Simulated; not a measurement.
System: interstitial Li in quartz-type GeO2 (charge state +1). The step: several atoms move together, Li the farthest; the atom moves 1.64 Å along (-0.25, -0.28, -0.16) of the unit cell; the moving atom starts with neighbours 2 O at 1.97, 2 O at 2.00 Å and ends with 2 O at 1.98, 2 O at 2.15 Å. DFT values are from the program (plane-wave PAW, 420 eV unless said) in a cell of 72 host sites, spin-restricted, static, with no finite-size correction. The host's phase is taken as given; its stability against other phases was not computed. The charge state is imposed; whether it is stable for some Fermi level was not computed. Sites that were not tried may lie lower. For the PBE band: the saddle point's order was not checked.

```
Level                                                                      Forward barrier (eV)  Cost of the band or of the saddle's single point
-------------------------------------------------------------------------  --------------------  ------------------------------------------------
CHGNet universal potential (has no charge state), its own band                             0.19                                                 -
PBE, the Γ point alone, band relaxed                                                       0.24                     around 8 core-minutes (rough)
PBE, a 2×2×2 k-point mesh shifted by half a step along c, same geometries                  0.23                       very roughly 5 core-minutes
r2SCAN at 500 eV, the Γ point alone, same geometries                                          ?            about 90 core-seconds (a rough figure)
```

**Question.** Some entries are withheld; supply them.

**Answer.** 
- r2SCAN at 500 eV, the Γ point alone, same geometries, Forward barrier (eV): 0.27

The program is a quantum-chemistry and plane-wave code.
